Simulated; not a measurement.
Na2CO3 (space group P6_3/mmc, No. 194; a cell from a computed database, its experimental status unchecked)

```
CELL_PARAMETERS angstrom
      5.27551     0.00000     0.00000
     -2.63775     4.56872     0.00000
      0.00000     0.00000     6.35509
ATOMIC_POSITIONS crystal
  Na 0.33333 0.66667 0.25000
  Na 0.66667 0.33333 0.75000
  Na 0.00000 0.00000 0.50000
  Na 0.00000 0.00000 0.00000
  C  0.66667 0.33333 0.25000
  C  0.33333 0.66667 0.75000
  O  0.80855 0.61710 0.25000
  O  0.19145 0.38290 0.75000
  O  0.19145 0.80855 0.75000
  O  0.80855 0.19145 0.25000
  O  0.38290 0.19145 0.25000
  O  0.61710 0.80855 0.75000
```

Computed with PBE (PAW; 420 eV plane waves; without spin-orbit coupling). Γ-centred 6×6×4 mesh, Fermi–Dirac width 0.05 eV.

| Property | Result |
|---|---|
| Volume per atom | 12.76 Å³ |
| Density | 2.30 g/cm³ |
| Band gap | 3.18 eV, direct at Γ |
| Electron mass | 0.61 mₑ |
| Lowest conduction-band minima above the VBM | Γ 3.18 eV |
| Total energy | -821.496 eV/atom (σ→0; compares only within this code and set-up) |

Effective masses come from finite differences of ±0.01 Å⁻¹. No phonon test of stability was made.
